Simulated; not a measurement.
Start of a relaxation of (CaSe)6/(PbS)6 rock salt (001) superlattice on CaSe:

```xyz
24
Lattice="4.2125 0.0000 0.0000 0.0000 4.2125 0.0000 0.0000 0.0000 35.9472" Properties=species:S:1:pos:R:3 pbc="T T T"
Ca     0.0000     0.0000     0.0000
Se     2.1063     2.1063     0.0000
Ca     2.1063     2.1063     2.9786
Se     0.0000     0.0000     2.9786
Ca     0.0000     0.0000     5.9572
Se     2.1063     2.1063     5.9572
Ca     2.1063     2.1063     8.9358
Se     0.0000     0.0000     8.9358
Ca     0.0000     0.0000    11.9144
Se     2.1063     2.1063    11.9144
Ca     2.1063     2.1063    14.8931
Se     0.0000     0.0000    14.8931
Pb     0.0000     0.0000    17.8887
S      2.1063     2.1063    17.8887
Pb     2.1063     2.1063    20.9013
S      0.0000     0.0000    20.9013
Pb     0.0000     0.0000    23.9139
S      2.1063     2.1063    23.9139
Pb     2.1063     2.1063    26.9264
S      0.0000     0.0000    26.9264
Pb     0.0000     0.0000    29.9390
S      2.1063     2.1063    29.9390
Pb     2.1063     2.1063    32.9516
S      0.0000     0.0000    32.9516
```

All values below come from PBE (plane waves to 420 eV, PAW). Scalar-relativistic, without spin–orbit coupling. Its k-point mesh 7×7×1, Fermi–Dirac width 0.01 eV.

Held fixed: cell quantities a, b, angles; free forces relaxed under 0.02 eV/Å.

**Question.** What does it relax into, and how much energy is released?

**Answer.** The energy falls by 0.068 eV, and the end has space group P4/nmm, which the start had and the run cannot lower.

```xyz
24
Lattice="4.2125 0.0000 0.0000 0.0000 4.2125 0.0000 0.0000 0.0000 35.9954" Properties=species:S:1:pos:R:3 pbc="T T T"
Ca     0.0000     0.0000    -0.0465
Se     2.1063     2.1063     0.0265
Ca     2.1063     2.1063     3.0035
Se     0.0000     0.0000     2.9763
Ca     0.0000     0.0000     5.9606
Se     2.1063     2.1063     5.9720
Ca     2.1063     2.1063     8.9524
Se     0.0000     0.0000     8.9410
Ca     0.0000     0.0000    11.9095
Se     2.1063     2.1063    11.9367
Ca     2.1063     2.1063    14.9596
Se     0.0000     0.0000    14.8865
Pb     0.0000     0.0000    17.9234
S      2.1063     2.1063    17.8255
Pb     2.1063     2.1063    20.9439
S      0.0000     0.0000    20.9732
Pb     0.0000     0.0000    23.9373
S      2.1063     2.1063    23.9121
Pb     2.1063     2.1063    26.9711
S      0.0000     0.0000    26.9963
Pb     0.0000     0.0000    29.9645
S      2.1063     2.1063    29.9352
Pb     2.1063     2.1063    32.9850
S      0.0000     0.0000    33.0829
```
